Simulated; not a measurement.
Start from CdGa2Te4 (space group I-4, No. 82; a = 6.105 Å, c = 11.788 Å). Axes: x, y, z lie along a, b, c of the conventional cell.

All numbers come from PBEsol, no SOC.

Perturbation: the cell is compressed by 2.25 % along x with no lateral relaxation, atoms relaxed at fixed cell.

Q: Predict the stress tensor and what it implies for the stiffness.

A: Stress of the strained cell less that of the base (GPa, compression positive):
```
   1.05   -0.01    0.00
  -0.01    0.46    0.00
   0.00    0.00    0.63
```

Then −Δσ_ii/ε with ε = -0.0225 gives secant stiffness values (nonlinear terms included at this strain): C11 ≈ 47 GPa, C12 ≈ 21 GPa and C13 ≈ 28 GPa.

Stability against distortions was not tested.
